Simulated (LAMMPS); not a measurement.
MD from the melt across the composition of Ag (fcc) with a share x of Ag sites Pt; each row has its own temperature.

Model: classical MD, pair style eam, the elements' _u3.eam files (universal-3 set of Foiles, Baskes and Daw); code LAMMPS.

| x | volume | state | enthalpy | self-diffusion coefficient of Ag (not corrected for cell size) | T (K) |
|---|---|---|---|---|---|
| 0.25 | 20.308 ± 0.006 Å³/atom | liquid | -2.8418 ± 0.0003 eV/atom | (7.96 ± 0.07) × 10^-5 cm²/s | 2010 |
| 0.5 | 18.855 ± 0.005 Å³/atom | liquid | -3.5024 ± 0.0005 eV/atom | (7.92 ± 0.04) × 10^-5 cm²/s | 2290 |
| 0.75 | 17.884 ± 0.003 Å³/atom | liquid | -4.1453 ± 0.0003 eV/atom | (8.9 ± 0.3) × 10^-5 cm²/s | 2580 |

Caution: a run this short can hold a crystal over, or a liquid under, the potential's own melting point, which these runs don't give.

States go by the mean squared displacement: a species diffuses where it passes 1.5 Å², still rises and gives D over 1e-6 cm²/s; a crystal has left its structure where atoms lie 0.35 Å off their sites on average or a cubic box changes its shape by 3 %, or the axial ratios of another lie 8 % off the starting cell's, which the potential's own relaxation can also do.

Errors of D are the spread over four groups of atoms in one short run; a floor of about 5 %, a picked value, is safer.

Errors shown are sampling errors alone.
